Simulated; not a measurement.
A stack in vacuum: Pd-slab (2×2) on MoSe2 (√3×√3), started at antiparallel, shifted by (2/3,1/3) (MoSe2 trigonal-prismatic (1H); layers strained to one cell); the local minimum reached from a spacing of 2.9 Å, and another start can end elsewhere.

All values below come from PBE+D3(BJ) (plane waves to 420 eV, PAW). Scalar-relativistic, without spin–orbit coupling; the runs are not spin-polarised. Its k-point mesh 9×9×1, Fermi–Dirac width 0.05 eV. A dipole correction is on.

Q: Predict its spacing, binding and band alignment.

A: 
```
Item                                                                                                                                                                      Result
----------------------------------------------------------------------------------  --------------------------------------------------------------------------------------------
gap between facing atomic planes                                                                                                                                          2.32 Å
step of the vacuum level across the stack (top less bottom)                                                                                                             +0.55 eV
in-plane strain of Pd-slab against the same thin slab relaxed alone                                                                                                       +5.1 %
interaction energy of the frozen layers                                                                                                                            -107.0 meV/Å²
interaction energy without the D3 term at this geometry                                                                                                             -35.0 meV/Å²
work functions of the lower and upper faces                                                                                                                     4.63 and 5.18 eV
estimate of the barrier from a rigid shift of the sheet's edges                     withheld, since binding this strong or this close can mix the sheet's bands with the metal's
work function of the free Pd-slab face                                                                                                                                   5.20 eV
electron barrier by the Schottky–Mott rule, from the layers frozen as in the stack                                                                                       1.50 eV
```
